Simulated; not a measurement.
Partial pair distribution functions of a relaxed model of hydrogenated amorphous carbon (C₆₀H₁₆), broadened by 0.06 Å; density 1.86 g/cm³. All values below come from PBE-D3(BJ), scalar-relativistic without spin-orbit coupling (plane waves to 420 eV, PAW).

A CHGNet melt-quench gave the starting glass, which DFT then relaxed. The hot cell started wider than the set density and was brought back towards it in steps. It is the lowest in DFT energy of 2 quenches. It is a model cell: composition and starting density were chosen by hand, and all elements were melted together. The geometry includes D3(BJ) dispersion. A short ab initio anneal came between quench and relaxation. Its density started from a set value of 1.87 and ended at 1.86 g/cm³. Cooling (nominally 640 K/ps over its main leg) ran many orders faster than in experiment, which tends to leave more defects and strain. A cell of this size samples the disorder only roughly. The volume was free in the relaxation, at fixed shape. Stress components on the final sampling reach 3.1 GPa. On a 2×2×2 Γ-centred mesh force components of up to 0.34 eV/Å stay, since the relaxation ran on one k-point at (1/4, 1/4, 1/4).

```tsv
r (Å)	g C-C	g C-H	g H-H
0.85	0.00	0.00	0.00
0.95	0.00	0.45	0.00
1.05	0.00	4.26	0.00
1.15	0.01	2.60	0.00
1.25	0.43	0.10	0.00
1.35	3.35	0.00	0.01
1.45	5.33	0.00	0.44
1.55	2.27	0.00	1.12
1.65	0.25	0.00	0.62
1.75	0.00	0.00	0.93
1.85	0.00	0.01	0.84
1.95	0.00	0.25	0.64
2.05	0.00	1.52	0.64
2.15	0.04	2.34	0.94
2.25	0.45	1.24	1.64
2.35	1.54	0.75	2.16
2.45	2.14	1.04	2.75
2.55	1.79	1.02	1.09
2.65	1.30	1.33	0.58
2.75	0.76	1.10	1.06
2.85	0.65	0.93	0.77
2.95	0.53	0.86	0.64
3.05	0.68	0.86	1.10
3.15	0.79	0.84	0.75
3.25	0.82	1.03	0.69
3.35	0.88	1.13	0.78
3.45	0.93	1.13	0.95
3.55	0.94	0.96	1.05
3.65	1.11	0.88	0.76
3.75	1.25	1.03	0.65
3.85	1.15	1.11	0.69
3.95	0.92	1.15	0.92
4.05	0.85	1.23	1.47
4.15	0.98	1.00	1.93
4.25	1.00	0.91	1.39
4.35	0.87	1.14	0.88
```

Within 1.74 Å each C has 2.77 C neighbours on average.
